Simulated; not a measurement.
System: interstitial Ag in rock-salt MgO (charge state +1). Level of theory: PBE, PAW (plane waves to 420 eV).

Settings: 64 host sites, the relaxed PBE lattice, the Γ point alone, smearing 0.01 eV, spin-restricted, no image-charge correction. No zero-point or tunnelling terms. The charge state is imposed; whether it is stable for some Fermi level was not computed. Sites that were not tried may lie lower.

Barriers: single points on a 2×2×2 k-point mesh shifted by half a step at the bands' geometries.

The step: several atoms move together, Ag the farthest; the atom moves 2.09 Å along (0.00, 0.00, 0.49) of the unit cell; the moving atom starts with neighbours Mg at 2.29, 3 Mg at 2.31; 3 O at 2.11, O at 2.14 Å and ends with Mg at 2.29, 3 Mg at 2.31; 3 O at 2.11, O at 2.14 Å.

Q: Estimate the migration barrier of this step that PBE, PAW returns for this input.

A: 0.40 eV, the same both ways. At the saddle the moving atom has neighbours 2 Mg at 2.17; 2 O at 1.93 Å. The saddle point's order was not checked, and it lies on a symmetry element of the cell, where a band can be held.
